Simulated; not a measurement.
Starting geometry of a relaxation of a model of amorphous Si24O48Ni, as a machine-learned potential (CHGNet) left it. It is a model cell: composition and starting density were chosen by hand, and all elements were melted together.

```
NiO48Si24
1.0
   10.31432     0.00000     0.00000
    0.00000    10.31432     0.00000
    0.00000     0.00000    10.31432
Si O Ni
24 48 1
Cartesian
  9.00177   8.17267   2.55901
  8.40236   4.66240   7.60193
  4.85846   7.34808   5.34439
  6.80298   8.49982   0.56895
  5.58972   3.03658   0.85212
  0.33079   5.68002   2.97270
  7.79885   1.29094   5.04743
  2.64269   0.84883   4.81913
  2.80909   3.38521   9.73197
  6.19877   3.46624   6.04719
  5.27588   2.00516   3.69218
  6.48605   5.50333   9.95227
  4.18317   7.87241   2.18467
  0.17043   2.76247   3.99795
  9.27571   2.13587   8.84636
  9.95176   7.35325   7.17389
  2.54822   8.06348   7.43823
  4.04792   1.90556   7.51571
  3.54283   6.26427   9.87826
  1.58067   8.55182   3.28953
  7.77081   8.59791   5.28905
  0.53681   9.78739   8.63202
  6.47129   0.81486   9.30181
  0.35364   3.27168   1.09466
  2.77492   2.54154   8.33711
  9.00091   7.72232   5.91982
  4.50969   7.49374   3.73397
  9.28899   6.55411   2.64351
  3.97052   1.04037   3.87905
  1.95762   9.54439   7.88447
  6.97154   6.97647   0.01676
  9.30127   3.30156   7.69941
  0.14527   1.02741   8.52948
  2.79469   8.75218   2.19436
  3.34161   1.08572   6.30832
  1.77060   2.75522   0.46813
  0.56034   4.84971   1.54437
  1.97206   9.65913   4.50648
  9.52715   2.89427  10.28285
  7.02178   2.07384   6.24435
  0.21943   4.43788   4.08629
  3.81643   6.62496   1.12428
  1.42356   6.86181   3.47256
  4.94231   3.30402   7.15497
  5.13410   1.00204   8.35009
  4.87274   5.79872   5.71159
  5.50523   8.61305   1.56648
  1.24684   7.22262   6.86247
  0.10103   8.98999   2.73741
  3.07103   7.46067   8.88866
  7.45341   4.75692   8.91555
  6.55515   9.54551   9.66395
  6.70787   1.18862   3.80057
  7.33346   4.62649   6.34329
  0.05284   2.37992   2.41329
  6.37900   4.47408   0.89756
  3.72320   8.11846   6.32475
  4.99590   5.73535   9.23027
  4.33854   3.24790  10.18291
  6.27092   8.13294   5.71012
  9.82019   8.56898   8.30655
  2.52770   5.00693   9.58444
  6.39765   1.73588   0.33148
  7.91170   1.26865   8.69818
  9.15358   2.12666   4.69305
  7.88775   8.47996   3.68723
  9.43307   5.91078   7.68401
  5.41694   3.33981   4.63605
  8.10832  10.14448   5.68211
  8.27666   8.76204   1.21947
  1.50853   2.02772   4.61689
  4.99618   2.69287   2.27735
  4.30245   5.22604   7.37756
```

Level of theory: PBE, scalar-relativistic without spin-orbit coupling (plane waves to 420 eV, PAW). Sampling: the zone centre alone; Fermi-Dirac width 0.01 eV; collinear spin, started from moments on atoms; no Hubbard U, moments started parallel, and no other order was tried (at the end a net moment of 0.0 μB, with unpaired spins of both signs, a broken-symmetry state; no other order was tried). The cell may change its volume, not its shape.

Cut-offs for bonds: Si-Si 2.60 Å, Si-O 1.90 Å, Si-Ni 2.59 Å, O-O 1.58 Å, O-Ni 2.28 Å, Ni-Ni 2.73 Å. Two cations that share two anions don't count as bonded, nor two that share one unless they lie closer than Si-Si 2.38 Å, Si-Ni 2.51 Å, Ni-Ni 2.65 Å.

Task: What does the relaxation do?

Result: The energy falls by 11 meV/atom in 33 steps, and the largest force component goes from 2.38 to 0.027 eV/Å. The run converged. The volume changes by -1.4 %, to 1082.2 Å³ (the energy change holds a step of up to some meV/atom where a fresh plane-wave basis is taken at the new cell). Stress components of up to 2.4 GPa stay. Mean coordination at one set of cut-offs (metal atoms count anions alone where O, N, F or Cl are present): Si 3.96 to 4.00, O 2.04 to 2.04, Ni 3.00 to 3.00.

Task: Which 6 atoms move most, and how (Å, apart from the cell's own change and a common shift)?

Result: 
| atom | dx | dy | dz |
|---|---|---|---|
| O51 | 0.30 | 0.61 | -0.10 |
| O56 | 0.23 | -0.41 | -0.49 |
| O63 | -0.38 | -0.40 | 0.17 |
| O67 | 0.36 | -0.15 | -0.37 |
| O72 | 0.38 | 0.32 | 0.15 |
| O31 | -0.23 | -0.19 | 0.41 |
